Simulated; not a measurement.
Data:

```
CELL_PARAMETERS angstrom
      5.28916     0.00000     0.00000
      0.00000     5.28916     0.00000
      2.64458    -2.64458     3.93989
ATOMIC_POSITIONS crystal
  Na 0.25000 0.25000 0.50000
  Ba 0.75000 0.75000 0.50000
  H  0.77593 0.77593 0.00000
  H  0.78751 0.21249 0.42498
  H  0.22407 0.22407 0.00000
  H  0.21249 0.78751 0.57502
  H  0.77593 0.22407 0.00000
  H  0.22407 0.77593 0.00000
  Ir 0.00000 0.00000 0.00000
```

No spin polarisation.

Computed with PBEsol, scalar-relativistic without spin-orbit coupling. Settings: 8×8×8 k-points, 0.05 eV Fermi–Dirac smearing.

Q: Predict the gap character, smallest direct gap, in-plane stress and band gap.

A: The gap character is indirect, P → M, the smallest direct gap is 3.16 eV and the mean in-plane stress (compression positive) comes out as +2.2 GPa. The band gap comes out as 3.09 eV.

Spin-orbit coupling, missing from the scalar runs, can matter with Ir. The cells carry an imposed strain or load. Whether these cells are dynamically stable was not tested. The cell was made from BaNaIrH6 (space group F-43m, No. 216; a cell from a computed database, its experimental status unchecked) by this change: biaxial strain −2.97 %, plane normal [001], relaxed out of plane.
